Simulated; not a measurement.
Start of a relaxation of (Mo,Ru) alloy cell MoRu3 (body-centred cubic start), prepared with a machine-learned potential:

```
CELL_PARAMETERS angstrom
      1.52372    -4.61260    -4.62567
      4.64461     1.54843     4.63924
     -4.64015    -4.63082     1.53712
ATOMIC_POSITIONS crystal
  Ru 0.86823 0.24722 0.87059
  Mo 0.91748 0.10981 0.44022
  Ru 0.43967 0.10308 0.92601
  Ru 0.47523 0.98853 0.48977
  Ru 0.75970 0.49814 0.74207
  Ru 0.83224 0.39703 0.32783
  Ru 0.32297 0.37996 0.81157
  Ru 0.36512 0.25088 0.36030
  Ru 0.60920 0.73608 0.61770
  Ru 0.69142 0.62241 0.18690
  Ru 0.00002 0.00781 0.01332
  Mo 0.18933 0.62089 0.70008
  Mo 0.26058 0.49959 0.22569
  Ru 0.58164 0.89593 0.07122
  Mo 0.05782 0.89345 0.58544
  Ru 0.12932 0.74918 0.13130
```

Level of theory: PBE (plane waves to 420 eV, PAW). Scalar-relativistic, without spin–orbit coupling; the runs are not spin-polarised. Its k-point mesh 5×6×5, Fermi–Dirac width 0.05 eV.

Held fixed: nothing of the cell; free forces relaxed under 0.03 eV/Å.

What does it relax into, and how much energy is released?

The energy falls by 6.320 eV, and the end has space group P1.

```
CELL_PARAMETERS angstrom
      1.41032    -4.12670    -4.75749
      5.03660     1.36481     5.03488
     -4.75986    -4.12602     1.41080
ATOMIC_POSITIONS crystal
  Ru 0.88109 0.30905 0.88750
  Mo 0.92162 0.06119 0.42548
  Ru 0.42693 0.06465 0.92769
  Ru 0.51120 0.06136 0.51075
  Ru 0.75679 0.56135 0.76184
  Ru 0.80009 0.31079 0.30229
  Ru 0.30451 0.31343 0.79929
  Ru 0.38615 0.31079 0.38107
  Ru 0.63132 0.81211 0.63394
  Ru 0.68026 0.56213 0.17652
  Ru 0.01140 0.06060 0.01000
  Mo 0.17704 0.56956 0.68863
  Mo 0.26748 0.55833 0.24804
  Ru 0.55614 0.81488 0.05306
  Mo 0.05081 0.81592 0.55996
  Ru 0.13717 0.81383 0.13394
```
